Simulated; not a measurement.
Start of a relaxation of (MgTe)6/(CdTe)4 wurtzite (10-10) superlattice on CdTe (MgTe and CdTe held in this type, which need not be the stable form):

```yaml
crystal:
  lattice:
    - [4.67520, 0.00000, 0.00000]
    - [0.00000, 7.66540, 0.00000]
    - [0.00000, 0.00000, 39.86812]
  atoms:
    - { symbol: Mg, position: [0.00000, 0.00000, 0.00000] }
    - { symbol: Te, position: [0.00000, 0.37600, 0.00000] }
    - { symbol: Mg, position: [0.50000, 0.50000, 0.03299] }
    - { symbol: Te, position: [0.50000, 0.87600, 0.03299] }
    - { symbol: Mg, position: [0.50000, 0.00000, 0.09898] }
    - { symbol: Te, position: [0.50000, 0.37600, 0.09898] }
    - { symbol: Mg, position: [0.00000, 0.50000, 0.13197] }
    - { symbol: Te, position: [0.00000, 0.87600, 0.13197] }
    - { symbol: Mg, position: [0.00000, 0.00000, 0.19795] }
    - { symbol: Te, position: [0.00000, 0.37600, 0.19795] }
    - { symbol: Mg, position: [0.50000, 0.50000, 0.23095] }
    - { symbol: Te, position: [0.50000, 0.87600, 0.23095] }
    - { symbol: Mg, position: [0.50000, 0.00000, 0.29693] }
    - { symbol: Te, position: [0.50000, 0.37600, 0.29693] }
    - { symbol: Mg, position: [0.00000, 0.50000, 0.32992] }
    - { symbol: Te, position: [0.00000, 0.87600, 0.32992] }
    - { symbol: Mg, position: [0.00000, 0.00000, 0.39591] }
    - { symbol: Te, position: [0.00000, 0.37600, 0.39591] }
    - { symbol: Mg, position: [0.50000, 0.50000, 0.42890] }
    - { symbol: Te, position: [0.50000, 0.87600, 0.42890] }
    - { symbol: Mg, position: [0.50000, 0.00000, 0.49489] }
    - { symbol: Te, position: [0.50000, 0.37600, 0.49489] }
    - { symbol: Mg, position: [0.00000, 0.50000, 0.52788] }
    - { symbol: Te, position: [0.00000, 0.87600, 0.52788] }
    - { symbol: Cd, position: [0.00000, 0.00000, 0.59471] }
    - { symbol: Te, position: [0.00000, 0.37600, 0.59471] }
    - { symbol: Cd, position: [0.50000, 0.50000, 0.62856] }
    - { symbol: Te, position: [0.50000, 0.87600, 0.62856] }
    - { symbol: Cd, position: [0.50000, 0.00000, 0.69625] }
    - { symbol: Te, position: [0.50000, 0.37600, 0.69625] }
    - { symbol: Cd, position: [0.00000, 0.50000, 0.73009] }
    - { symbol: Te, position: [0.00000, 0.87600, 0.73009] }
    - { symbol: Cd, position: [0.00000, 0.00000, 0.79778] }
    - { symbol: Te, position: [0.00000, 0.37600, 0.79778] }
    - { symbol: Cd, position: [0.50000, 0.50000, 0.83163] }
    - { symbol: Te, position: [0.50000, 0.87600, 0.83163] }
    - { symbol: Cd, position: [0.50000, 0.00000, 0.89932] }
    - { symbol: Te, position: [0.50000, 0.37600, 0.89932] }
    - { symbol: Cd, position: [0.00000, 0.50000, 0.93316] }
    - { symbol: Te, position: [0.00000, 0.87600, 0.93316] }
```

These are PBE (plane waves to 420 eV, PAW) values and carry that method's errors. Spin–orbit coupling is left out. Its k-point mesh 5×3×1, Fermi–Dirac width 0.01 eV.

Held fixed: cell quantities a, b, angles; free forces relaxed under 0.02 eV/Å.

Problem. What does it relax into, and how much energy is released?

Solution. The energy falls by 0.048 eV, and the end has space group Pmc2_1, which the start had and the run cannot lower.

```yaml
crystal:
  lattice:
    - [4.67520, 0.00000, 0.00000]
    - [0.00000, 7.66540, 0.00000]
    - [0.00000, 0.00000, 39.70472]
  atoms:
    - { symbol: Mg, position: [0.00000, 0.00112, 0.00069] }
    - { symbol: Te, position: [0.00000, 0.37220, 0.00188] }
    - { symbol: Mg, position: [0.50000, 0.50115, 0.03356] }
    - { symbol: Te, position: [0.50000, 0.87262, 0.03253] }
    - { symbol: Mg, position: [0.50000, 0.00074, 0.09923] }
    - { symbol: Te, position: [0.50000, 0.37309, 0.10032] }
    - { symbol: Mg, position: [0.00000, 0.50091, 0.13237] }
    - { symbol: Te, position: [0.00000, 0.87317, 0.13129] }
    - { symbol: Mg, position: [0.00000, 0.00118, 0.19799] }
    - { symbol: Te, position: [0.00000, 0.37349, 0.19910] }
    - { symbol: Mg, position: [0.50000, 0.50123, 0.23113] }
    - { symbol: Te, position: [0.50000, 0.87353, 0.23004] }
    - { symbol: Mg, position: [0.50000, 0.00123, 0.29675] }
    - { symbol: Te, position: [0.50000, 0.37353, 0.29784] }
    - { symbol: Mg, position: [0.00000, 0.50118, 0.32989] }
    - { symbol: Te, position: [0.00000, 0.87349, 0.32878] }
    - { symbol: Mg, position: [0.00000, 0.00091, 0.39551] }
    - { symbol: Te, position: [0.00000, 0.37317, 0.39658] }
    - { symbol: Mg, position: [0.50000, 0.50074, 0.42865] }
    - { symbol: Te, position: [0.50000, 0.87309, 0.42755] }
    - { symbol: Mg, position: [0.50000, 0.00115, 0.49432] }
    - { symbol: Te, position: [0.50000, 0.37262, 0.49535] }
    - { symbol: Mg, position: [0.00000, 0.50112, 0.52719] }
    - { symbol: Te, position: [0.00000, 0.87220, 0.52600] }
    - { symbol: Cd, position: [0.00000, 0.00176, 0.59391] }
    - { symbol: Te, position: [0.00000, 0.37702, 0.59398] }
    - { symbol: Cd, position: [0.50000, 0.50174, 0.62810] }
    - { symbol: Te, position: [0.50000, 0.87653, 0.62795] }
    - { symbol: Cd, position: [0.50000, 0.00237, 0.69591] }
    - { symbol: Te, position: [0.50000, 0.37685, 0.69604] }
    - { symbol: Cd, position: [0.00000, 0.50236, 0.72999] }
    - { symbol: Te, position: [0.00000, 0.87693, 0.72991] }
    - { symbol: Cd, position: [0.00000, 0.00236, 0.79788] }
    - { symbol: Te, position: [0.00000, 0.37693, 0.79797] }
    - { symbol: Cd, position: [0.50000, 0.50237, 0.83196] }
    - { symbol: Te, position: [0.50000, 0.87685, 0.83184] }
    - { symbol: Cd, position: [0.50000, 0.00174, 0.89978] }
    - { symbol: Te, position: [0.50000, 0.37653, 0.89993] }
    - { symbol: Cd, position: [0.00000, 0.50176, 0.93397] }
    - { symbol: Te, position: [0.00000, 0.87702, 0.93390] }
```
